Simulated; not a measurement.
epsilon TaN: the defect Zr on one of the two kinds of Ta site (Zr_Ta)

The numbers are results of PBE, PAW (plane waves to 420 eV), not measurements. Details: 72-site cell; 4×4×4 Γ-centred k-points; start: the Ta(1) site, which has three N neighbours in its plane (the other, inequivalent Ta site wasn't tried and may give another formation energy); no spin–orbit coupling; finite-size errors of tenths of an eV; the relaxation kept the symmetry of the starting site; flagged in the runs: a host that isn't quite at rest in this cell.

Neighbours after relaxation, in Å: of the Zr atom: N 2.12, N 2.12, N 2.12, Ta 2.95, Ta 2.95.

Formation energies E_f are those of the neutral cell. Chemical conditions: N-richest allowed (Δμ(Ta) = -1.66 eV, Δμ(Zr) = -2.80 eV, bounded by Ta3N5 (Cmcm), rock-salt ZrN; only phases computed here count, gases as isolated molecules at 0 K); Ta-richest allowed (Δμ(Ta) = -0.41 eV, Δμ(Zr) = -1.55 eV, bounded by Ta2N (P-31m), rock-salt ZrN; only phases computed here count, gases as isolated molecules at 0 K). Reference phases: Ta: bcc Ta, Zr: hcp Zr.

| charge | moment (μB) | point group | largest move off a lattice site (Å) | E_f, N-richest allowed (eV) | E_f, Ta-richest allowed (eV) |
|---|---|---|---|---|---|
| 0 | not spin-polarised | D3h | 0.07 | 0.15 | 0.15 |

Point groups are those of the whole cell at tolerances of 0.03 and 0.1 Å ("near" where only the looser one holds); none is given for unsettled states.

Flagged in the runs: a host that isn't quite at rest in this cell.

All states together cost very roughly 26 core-minutes.
